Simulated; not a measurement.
A geometry from early in the relaxation of CH3 on the 1x1 (0001) surface of hcp Ti, one in a 2x2 cell, started at the site 'bridge Ti-Ti (span 2.9 Å)'.

```yaml
crystal:
  lattice:
    - [5.87727, 0.00000, 0.00000]
    - [-2.93864, 5.08987, 0.00000]
    - [0.00000, 0.00000, 26.00000]
  atoms:
    - { symbol: Ti, position: [0.33333, 0.16667, 0.36988] }
    - { symbol: Ti, position: [0.33333, 0.66667, 0.36988] }
    - { symbol: Ti, position: [0.83333, 0.16667, 0.36988] }
    - { symbol: Ti, position: [0.83333, 0.66667, 0.36988] }
    - { symbol: Ti, position: [0.16667, 0.33333, 0.45305] }
    - { symbol: Ti, position: [0.16667, 0.83333, 0.45305] }
    - { symbol: Ti, position: [0.66667, 0.33333, 0.45305] }
    - { symbol: Ti, position: [0.66667, 0.83333, 0.45305] }
    - { symbol: Ti, position: [0.33415, 0.16644, 0.54799] }
    - { symbol: Ti, position: [0.33448, 0.66859, 0.54436] }
    - { symbol: Ti, position: [0.83477, 0.16525, 0.54746] }
    - { symbol: Ti, position: [0.83660, 0.66893, 0.54767] }
    - { symbol: Ti, position: [0.17584, 0.34468, 0.63261] }
    - { symbol: Ti, position: [0.17760, 0.83728, 0.63351] }
    - { symbol: Ti, position: [0.67492, 0.33445, 0.63012] }
    - { symbol: Ti, position: [0.64821, 0.82182, 0.62856] }
    - { symbol: C, position: [0.15676, 0.08017, 0.70134] }
    - { symbol: H, position: [0.33163, 0.08028, 0.71676] }
    - { symbol: H, position: [0.15516, 0.25242, 0.71789] }
    - { symbol: H, position: [0.98544, 0.90385, 0.71746] }
```

Set-up: 20 atoms, 6.8 Å thick at the start under the adsorbate (thin: gaps and levels are the slab's own); mesh 6x6x1; 0.1 eV smearing; dipole correction on; one frame; no symmetry held; no spin, no spin-orbit, no U, no dispersion correction.

Problem. Which of the free atoms feel forces over three tenths of the largest in PBE, and what are they? Held atoms (counted from 1): 1, 2, 3, 4, 5, 6, 7, 8.

Solution. 

```json
[
 {"atom": "C17", "Fx (eV/Å)": "-0.12", "Fy": "0.04", "Fz": "-0.68"},
 {"atom": "H18", "Fx (eV/Å)": "0.26", "Fy": "-0.03", "Fz": "0.19"},
 {"atom": "Ti10", "Fx (eV/Å)": "-0.21", "Fy": "-0.11", "Fz": "0.15"},
 {"atom": "Ti16", "Fx (eV/Å)": "0.19", "Fy": "0.14", "Fz": "0.13"},
 {"atom": "H20", "Fx (eV/Å)": "-0.09", "Fy": "-0.17", "Fz": "0.11"},
 {"atom": "Ti14", "Fx (eV/Å)": "-0.18", "Fy": "0.10", "Fz": "0.05"}
]
```
